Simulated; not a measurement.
Element substitutions in ZnSO4

The reference is ZnSO$_{4}$ (space group F-43m, No. 216; a = 7.7952 Å). This is an open, cubic cristobalite-type form with straight Zn–O–S links, not the ordinary orthorhombic zinc sulfate, which is much denser.

Each row replaces one element on all its sites; cell and atoms are relaxed, and all cells keep the cubic space group, so the links stay straight.

Method: DFT with PBEsol, PAW potentials and a 420 eV plane-wave cutoff, no SOC, earlier PAW set.

```csv
case,density,shortest interatomic distance
base,2.26 g/cm³,1.472 Å
S → Si,(withheld),(withheld)
O → Se,2.18 g/cm³,(withheld)
S → P,2.15 g/cm³,(withheld)
```

Problem. Complete the table.

Solution. 
- S → Si, density: 1.98 g/cm³
- S → Si, shortest interatomic distance: 1.611 Å
- O → Se, shortest interatomic distance: 2.267 Å
- S → P, shortest interatomic distance: 1.528 Å

The magnetic state is the one reached from the starting moments; the real material's order can differ, and small cells can't hold many antiferromagnetic ones. Whether these cells are dynamically stable was not tested. ZnSiO4, ZnPO4 and ZnSe4S are hypothetical cells made by substitution. With Si or P in place of S and no charge added, the oxide is short of electrons, and the holes sit mostly on oxygen. Spin-polarised in the final run: ZnSiO4 and ZnPO4; the other runs are not.
